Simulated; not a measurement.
The program is run on the (001) slab of ZnCu2SnSe4 (cut from a parent of space group no. 82; 16 atoms in the cell), and the run fails. The aim is a self-consistent single point with DFT, PBE, plane waves, PAW files.

Cell that was meant: a = 5.6847 Å, b = 5.6847 Å, c = 21.9876 Å, α = 90.00°, β = 90.00°, γ = 90.00°.

Part of the input:

Input:
```yaml
  lattice:
    - [5.684701, 0.000000, 0.000000]
    - [0.000000, 5.684701, 0.000000]
    - [5.684701, 5.684701, 0.000000]
  atoms:
    - { symbol: Zn, position: [0.000000, 0.500000, 0.335544] }
    - { symbol: Zn, position: [0.500000, 0.000000, 0.596591] }
    - { symbol: Cu, position: [0.500000, 0.000000, 0.335544] }
    - { symbol: Cu, position: [0.000000, 0.000000, 0.727119] }
    - { symbol: Cu, position: [0.000000, 0.500000, 0.596591] }
    - { symbol: Cu, position: [0.500000, 0.500000, 0.466067] }
    - { symbol: Sn, position: [0.500000, 0.500000, 0.727119] }
    - { symbol: Sn, position: [0.000000, 0.000000, 0.466067] }
    - { symbol: Se, position: [0.266510, 0.259730, 0.398206] }
    - { symbol: Se, position: [0.759730, 0.233490, 0.272881] }
    - { symbol: Se, position: [0.733490, 0.740270, 0.398206] }
    - { symbol: Se, position: [0.240270, 0.766510, 0.272881] }
    - { symbol: Se, position: [0.766510, 0.759730, 0.659253] }
    - { symbol: Se, position: [0.259730, 0.733490, 0.533933] }
    - { symbol: Se, position: [0.233490, 0.240270, 0.659253] }
    - { symbol: Se, position: [0.740270, 0.266510, 0.533933] }
kpoints:
  mp_grid:
    grid: [4, 4, 1]
```

Log, with long lists cut:

```
Error: invalid value for `crystal.lattice`: the lattice is degenerate (Ω = 0 Å³): its volume is under 1e-10 Å³
```

**Question.** From the messages shown, name the fault and mend the input.

**Answer.** The fault is linearly dependent lattice vectors. Three vectors in one plane span no volume, and the reciprocal lattice does not exist. To fix it, correct the lattice vector. The program stopped before any SCF iteration.

The sound input it was made from differs as follows (other fixes are possible):
```diff
-    - [5.684701, 5.684701, 0.000000]
+    - [0.000000, 0.000000, 21.987600]
```

With that input, the run converged in 20 iterations: free energy E − TS (on the zero of these files) -88941.7754 eV; Fermi level (on the code's own zero) 1.95 eV; pressure averaged over the cell with its vacuum 0.21 GPa; largest force (vector length) 1.121 eV/Å (DFT, PBE, plane waves, PAW files).

On the sound input: the starting cell comes from a database of computed structures (which also holds hypothetical and non-ambient phases and stackings), without a prior relaxation at this level. The slab is cut from that crystal, and its faces are unrelaxed. Its lattice was rescaled in the plane by a random factor within 2.5 % of one. Spin polarisation is off. The two faces of this cut differ, and no dipole correction was used. Forces in this geometry exceed 1 eV/Å.
